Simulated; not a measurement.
Output of an unnamed-code run (abridged):

```
WARN dft: RAYON_NUM_THREADS=1 ignored (pool sized by the plan → 1); use --threads N
Pseudopotentials: kind: paw
Pseudopotential: Al, paw, valence charge 3
Pseudopotential: H, paw, valence charge 1
Crystal: 8 atoms, lattice volume = 66.658 Å³
Basis set: ecut = 420 eV, 1309 PW (Γ), exchange–correlation on 64×64×64 points (8 copies of the dense FFT grid, shifted against one another)
Bands: 14, of which v1, the nominal top of the filled ones, is band 6 counted from 1 (5 counted from 0)
Symmetry: 3 space group operations
Space group: R3 (ITA 146), of the structure as read, at distance tolerance 4.1e-5 Å
k-points: 60 of 343 (time reversal used)
PAW frozen core: Al, regenerated for the run's functional, and the local potential with it
Initial density: superposition of atomic densities (neutral atoms: chi_scale 0, normalization atom), corrected by the library's trained network
Initial wavefunctions: pseudopotential atomic-orbital guess
Eigensolver: davidson
Functional: x = pbesol(κ = 0.804, μ = 0.12345679012345678), c = pbesol(β = 0.046)
SCF iter   1: F=—  HF=-1142.974929 eV  |F-HF|=—  |Δ(HF+E_count)|=         —  Δρ=7.93e-3  dr2=2.71e-2  ethr=1.77e-3  ⟨swp⟩=4.8  Hψ=4391  notcnv=0  defer=308
all-band conjugate gradients solve this SCF's bands
preconditioner: auto → none
SCF iter   2: F=—  HF=-1142.968097 eV  |F-HF|=—  |Δ(HF+E_count)|=   6.83e-3  Δρ=2.85e-3  dr2=3.58e-3  ethr=2.26e-4  ⟨swp⟩=1.3  Hψ=1345  notcnv=0  defer=249
SCF iter   3: F=—  HF=-1142.967170 eV  |F-HF|=—  |Δ(HF+E_count)|=   9.27e-4  Δρ=1.23e-4  dr2=1.01e-5  ethr=2.98e-5  ⟨swp⟩=2.5  Hψ=1096  notcnv=0  defer=282
SCF iter   4: F=—  HF=-1142.967184 eV  |F-HF|=—  |Δ(HF+E_count)|=   1.43e-5  Δρ=2.16e-5  dr2=1.68e-7  ethr=8.41e-8  ⟨swp⟩=2.0  Hψ=1066  notcnv=0  defer=138
iter 5 did not close the SCF: its close was put off for the readings that it lacked (scf_convergence_deferred on its scf_iter line)
SCF iter   5: F=-1142.967184 eV  HF=-1142.967184 eV  |F-HF|=1.77e-8  |Δ(HF+E_count)|=   6.41e-8  Δρ=5.21e-6  dr2=3.26e-8  ethr=1.40e-9  ⟨swp⟩=2.5  Hψ=1022  notcnv=0  defer=138
SCF iter   6: F=-1142.967184 eV  HF=-1142.967184 eV  |F-HF|=1.01e-10  |Δ(HF+E_count)|=   5.01e-9  Δρ=1.01e-6  dr2=7.72e-10  ethr=2.72e-10  ⟨swp⟩=7.5  Hψ=5748  notcnv=0
SCF 1 converged in 6 iterations: F = -1142.967184 eV  dr2 = 7.72e-10
SCF converged after 6 iterations
Free energy (F): -1142.967184 eV
Harris-Foulkes:  -1142.967184 eV  (|F-HF|=1.01e-10)
Internal energy: -1142.967184 eV  (E = F + TS)
E sigma→0 (E₀):  -1142.967184 eV
Fermi energy:    1.197033 eV
--- Per-component energies (eV) ---
  E_band       = -24.124280
  E_kinetic    = 131.341627
  E_local      = -89.650508  (includes V_loc(G=0)·N_el)
  E_nonlocal   = 28.291243
  E_hartree    = 22.639015
  E_xc         = -132.509414
  E_vxc        = -128.395565  (∫ρ·V_xc dr)
  E_paw        = -912.390441  (= ΣΔE_a)
  E_vpaw       = -10.981578  (= ΣTr[D̂ρ^β])
  E_aug_tail   = -0.007653  (compensation charges beyond the density's cutoff)
  E_ewald      = -190.719332
  E_core_change = 0.038278  (= ΣΔE_core)
  E_smearing   = -0.000000  (= −TS)
  E_closure    = 0.000000  (closes the sum)
  Σ components = -1142.967184   (vs F -1142.967184, Δ=0.00e0)
--- Forces (eV/Å), atoms counted from 1 ---
  atom   1  Al     0.00000000    -0.00000003    -0.64908393
  atom   2  Al    -0.00000000     0.00000001     0.22910642
  atom   3  H      0.09769516    -0.01145920     0.06693923
  atom   4  H      0.02242901    -0.17569318     0.07305405
  atom   5  H     -0.03892362     0.09033610     0.06693923
  atom   6  H      0.14094025     0.10727069     0.07305404
  atom   7  H     -0.05877155    -0.07887689     0.06693924
  atom   8  H     -0.16336926     0.06842250     0.07305404
  max |Σ_I F_I| component: 2.32e-6 eV/Å
--- Stress (GPa, compression-positive) ---
        0.491532       0.000004      -0.000000
       -0.000004       0.491532      -0.000000
        0.000000      -0.000000       0.223111
  P = ⅓ Tr σ = 0.4021 GPa (4.021 kbar)
  The stress holds the Pulay correction. Without it, at fixed plane waves, as pw.x and ABINIT print it: P = 0.2080 GPa
--- Band table (eV; the first three rows and the last of 60) ---
  k-point 0: bands = ["-7.6310", "-1.1924", "-0.5391", "-0.5391", "1.1377", "1.1377", "3.4211", "6.8885", "6.9953", "6.9953", "8.0936", "8.0936", "8.2881", "10.1824"]
  k-point 1: bands = ["-7.4280", "-1.4650", "-1.0159", "-0.5953", "0.8765", "1.0118", "3.9144", "6.6491", "6.7736", "7.3286", "7.5681", "8.5909", "9.8217", "11.3385"]
  k-point 2: bands = ["-6.8252", "-2.9630", "-0.8908", "-0.6615", "0.3280", "0.6054", "4.5461", "5.9153", "7.0990", "7.6353", "8.6783", "10.4725", "12.0253", "13.4221"]
  k-point 59: bands = ["-5.5576", "-5.1096", "-1.2458", "-0.7329", "0.3206", "0.6394", "6.3343", "6.4739", "8.4035", "8.9827", "9.1779", "10.8211", "11.7359", "12.0057"]
```

The structure:

```
CELL_PARAMETERS angstrom
      2.21472     1.27867     3.92305
     -2.21472     1.27867     3.92305
      0.00000    -2.55734     3.92305
ATOMIC_POSITIONS crystal
  Al 0.00425 0.00425 0.00425
  Al 0.50000 0.50000 0.50000
  H  0.88262 0.25000 0.61738
  H  0.11738 0.75000 0.38262
  H  0.61738 0.88262 0.25000
  H  0.38262 0.11738 0.75000
  H  0.25000 0.61738 0.88262
  H  0.75000 0.38262 0.11738
```

Q: Reconstruct the input of this run.

A: Other spellings and defaults could give the same log, and not every line can be read from it. The input that was run (DFT, PBEsol, plane waves, default PAW files made with PBE):

Unnamed-code input:
```yaml
# AlH3
crystal:
  lattice:
    - [2.214718, 1.278669, 3.923048]
    - [-2.214718, 1.278669, 3.923048]
    - [0.000000, -2.557337, 3.923048]
  atoms:
    - { symbol: Al, position: [0.004248, 0.004248, 0.004248] }
    - { symbol: Al, position: [0.500000, 0.500000, 0.500000] }
    - { symbol: H, position: [0.882620, 0.250000, 0.617380] }
    - { symbol: H, position: [0.117380, 0.750000, 0.382620] }
    - { symbol: H, position: [0.617380, 0.882620, 0.250000] }
    - { symbol: H, position: [0.382620, 0.117380, 0.750000] }
    - { symbol: H, position: [0.250000, 0.617380, 0.882620] }
    - { symbol: H, position: [0.750000, 0.382620, 0.117380] }
basis:
  ecutwfc: 420.0
kpoints:
  mp_grid: { grid: [7, 7, 7] }
hamiltonian:
  xc: pbesol
  pseudopotentials: { kind: paw }
scf:
  occupations: { method: fixed }
output:
  forces: true
  eigenvalues: true
  stress: true
```

The starting cell comes from a database of computed structures (which also holds hypothetical and non-ambient phases and stackings), without a prior relaxation at this level. Its lattice was rescaled by up to half a per cent. One atom was moved a little off its site on purpose. The unnamed code's pressure includes its estimate of the finite-basis (Pulay) stress.

The unnamed code is an electronic-structure program.
